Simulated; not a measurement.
What Si interstitial (started 1.79 Å from the nearest host atom), symmetric start does to SiC

The reference is a 16-atom supercell of SiC in the zinc blende structure (space group F-43m, No. 216; a = 4.3798 Å) at its relaxed geometry.

Modification: a neutral Si interstitial (started 1.79 Å from the nearest host atom), symmetric start, atoms relaxed at fixed cell.

Method: PBE (PAW, spin-orbit coupling left out). Settings: 5×5×5 k-points, 0.01 eV Fermi–Dirac smearing.

```yaml
pressure: 14.4 GPa (base 0.0 GPa)
final_site_of_the_added_atom: 4 C at 1.87 Å and 6 Si at 2.33 Å
```

Final structure:

```yaml
crystal:
  lattice:
    - [0.00000, 4.37975, 4.37975]
    - [4.37975, 0.00000, 4.37975]
    - [4.37975, 4.37975, 0.00000]
  atoms:
    - { symbol: C, position: [0.39525, 0.36825, 0.36825] }
    - { symbol: C, position: [0.39193, 0.36343, 0.87232] }
    - { symbol: C, position: [0.39193, 0.87232, 0.36343] }
    - { symbol: C, position: [0.39193, 0.87232, 0.87232] }
    - { symbol: C, position: [0.88785, 0.36826, 0.36826] }
    - { symbol: C, position: [0.88785, 0.36826, 0.87563] }
    - { symbol: C, position: [0.88785, 0.87563, 0.36826] }
    - { symbol: C, position: [0.88303, 0.87232, 0.87232] }
    - { symbol: Si, position: [0.03117, 0.97863, 0.97863] }
    - { symbol: Si, position: [0.03117, 0.97863, 0.51157] }
    - { symbol: Si, position: [0.03117, 0.51157, 0.97863] }
    - { symbol: Si, position: [0.01471, 0.49510, 0.49510] }
    - { symbol: Si, position: [0.51470, 0.99510, 0.99510] }
    - { symbol: Si, position: [0.49823, 0.97866, 0.51155] }
    - { symbol: Si, position: [0.49823, 0.51155, 0.97866] }
    - { symbol: Si, position: [0.49823, 0.51155, 0.51155] }
    - { symbol: Si, position: [0.76476, 0.24508, 0.24508] }
```

Other magnetic orders, which the real material may have, were not ruled out. In so small a cell the defect repeats every few ångströms: this is an ordered compound, not a dilute defect. A case with no gap was solved on a k-mesh chosen for an insulator, which is coarse for it. The defect started on a site of lower symmetry (space group R3m) and relaxed to the tetrahedral site among four C atoms (F-43m). No start displaced off the symmetry axis is shown, so it may sit on a saddle. Seeded moments were not kept for Si interstitial (started 1.79 Å from the nearest host atom). The defect cell is spin-polarised and ends with 0.4 μB, a fractional moment that hangs on the mesh and smearing.
